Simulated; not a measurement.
Cells marked so need not be the phases stable at ambient conditions, and some may be hypothetical.

The gap is the functional's own. No spin-orbit coupling. Mid-gap values are interpolated on the energy grid.

A. Al2ZnSe4 (I-4, not sure to be the ambient phase, 7 atoms a cell, 24.1 Å³ an atom), along the normal of (100)
B. KSn₂Cl₅ (I4/mcm, not sure to be the ambient phase, 16 atoms a cell, 28.4 Å³ an atom), along the normal of (001)
C. ZrP$_{2}$(HO$_{3}$)$_{2}$ (P-3, not sure to be the ambient phase, 11 atoms a cell, 12.7 Å³ an atom), along the normal of (111)
D. Ca5P3H (P6_3/mcm, not sure to be the ambient phase, 18 atoms a cell, 20.5 Å³ an atom), along the normal of (001)

Problem. Put the candidates in order of mid-gap decay constant of the slowest evanescent state, highest first, for PBEsol.

Solution. C (0.43 1/Å), B (0.38 1/Å), A (0.16 1/Å), D (0.09 1/Å)
